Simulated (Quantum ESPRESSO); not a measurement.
## One base run on Mg₅Ge (R32, 6 atoms in the cell) and variants with one or two settings moved

```
CELL_PARAMETERS angstrom
      2.77174     1.60027     5.20075
     -2.77174     1.60027     5.20075
      0.00000    -3.20053     5.20075
ATOMIC_POSITIONS crystal
  Mg 0.50000 0.16115 0.83884
  Mg 0.83884 0.50000 0.16115
  Mg 0.16115 0.83884 0.50000
  Mg 0.66711 0.66711 0.66711
  Mg 0.33289 0.33289 0.33289
  Ge 0.00000 0.00000 0.00000
```

Base run A: Quantum ESPRESSO with PBEsol, GBRV 1.5 ultrasoft (PBESOL) pseudopotentials, self-consistent single point.

Its settings: ecutwfc = 50 Ry; ecutrho = 250 Ry; occupations = smearing; smearing = cold; degauss = 0.0099958 Ry; potentials = {Mg: mg_pbesol_v1.4.uspp.F.UPF, Ge: ge_pbesol_v1.4.uspp.F.UPF}; K_POINTS = automatic 5 5 5 0 0 0; conv_thr = 1e-11 Ry; mixing_beta = 0.4.

The starting cell comes from a database of computed structures (which also holds hypothetical and non-ambient phases and stackings), without a prior relaxation at this level. Its lattice was rescaled by a random factor within 2.5 % of one. In the base run, with a pressure of about -3 GPa the cell is away from its equilibrium volume at this level.

ΔF is the free energy per atom less that of run A. 

Run A gave: pressure (GPa) -3.44; largest force (eV/Å) 0.025; k-points 19.

Runs:
- B: nosym: default → true
- C: degauss: 0.0099958 Ry → 0.0018375 Ry
- D: degauss: 0.0099958 Ry → 0.002205 Ry; K_POINTS: automatic 5 5 5 0 0 0 → automatic 6 6 6 0 0 0
- E: nbnd: default → 33
- F: lattice scaled by 1.015; ecutwfc: 50 Ry → 30 Ry; ecutrho: 250 Ry → 150 Ry
- G: mixing_beta: 0.4 → 0.5; mixing_mode: default → local-TF

**Question.** What does run F change against A?

**Answer.** The free energy goes up by 172 meV/atom, the pressure goes from -3.44 to -13.62 GPa and the largest force goes from 0.025 to 0.019 eV/Å.

**Question.** What does run D change against A?

**Answer.** The free energy rises by 2.7 meV/atom, the pressure stays near -3.43 GPa while the zz stress (positive for compression) goes from -4.76 to -3.38 GPa and the largest force goes from 0.025 to 0.043 eV/Å.

```json
[
 {"run": "A", "ΔF (meV/atom)": "0.00", "pressure (GPa)": "-3.44", "largest force (eV/Å)": "0.025", "k-points": "19"},
 {"run": "B", "ΔF (meV/atom)": "0.00", "pressure (GPa)": "-3.44", "largest force (eV/Å)": "0.025", "k-points": "63"},
 {"run": "C", "ΔF (meV/atom)": "0.73", "pressure (GPa)": "-3.42", "largest force (eV/Å)": "0.023", "k-points": "19"},
 {"run": "D", "ΔF (meV/atom)": "2.7", "pressure (GPa)": "-3.43", "largest force (eV/Å)": "0.043", "k-points": "32"},
 {"run": "E", "ΔF (meV/atom)": "0.64", "pressure (GPa)": "-3.41", "largest force (eV/Å)": "0.033", "k-points": "19"},
 {"run": "F", "ΔF (meV/atom)": "172.3", "pressure (GPa)": "-13.62", "largest force (eV/Å)": "0.019", "k-points": "19"},
 {"run": "G", "ΔF (meV/atom)": "0.00", "pressure (GPa)": "-3.44", "largest force (eV/Å)": "0.025", "k-points": "19"}
]
```
